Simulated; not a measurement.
Defect calculation: C interstitial in 4H silicon carbide

Calculation: PBE, PAW (plane waves to 420 eV). A 3×2×1 supercell of 96 sites was used; the energies come from a 2×2×2 shifted sampling of its zone. Site at the start: void with 3C3Si nearest. Charged cells carry a point-charge image correction with potential alignment at far atoms. Dielectric constants: PBE linear response of the host. Host gap at this level: 2.23 eV. These values are not converged in cell size to better than tenths of an eV. The semilocal functional narrows the gap, so deep levels can fall outside it. Spin–orbit coupling is left out. Each state is the lowest found from its start.

Formation energies E_f are given with the Fermi level at the valence-band maximum. Chemical conditions: C-rich (Δμ(C) = 0.00 eV; only phases computed here count, gases as isolated molecules at 0 K); Si-rich (Δμ(C) = -0.41 eV; only phases computed here count, gases as isolated molecules at 0 K). Reference phases: C: graphite.

The name describes the start; the neighbours show where the added atom ended.

| charge | moment (μB) | largest move off a lattice site (Å) | neighbours of the added atom at the end (Å) | image correction with alignment (eV) | E_f, C-rich (eV) | E_f, Si-rich (eV) | above the lowest spin state (eV) |
|---|---|---|---|---|---|---|---|
| +2 | not spin-polarised | 0.70 | C 1.27, Si 1.90, Si 1.90 | 0.89 | 4.84 | 5.25 | 0.00 |
| +1 | 1.0 | 0.69 | C 1.31, Si 1.83, Si 1.84 | 0.27 | 5.26 | 5.66 | 0.00 |
| 0 | 2.0 | 0.69 | C 1.36, Si 1.78, Si 1.79 | 0.00 | 6.44 | 6.84 | 0.00 |
| 0 | not spin-polarised | 0.59 | C 1.54, Si 1.71, C 1.79, Si 2.09, Si 2.23 | 0.00 | 7.19 | 7.60 | 0.75 |

Not the lowest form: the same atoms on another site or from another start ended lower, by 0.17 eV at charge +2; by 0.11 eV at charge 0. The levels below are those of this configuration alone.

Transition levels above the valence-band maximum: ε(+2/+1) = 0.41 eV; ε(+1/0) = 1.18 eV.

Flagged in the runs: a host whose relaxation on this sampling wasn't shown to rest, a strain field that reaches the edge of the cell.
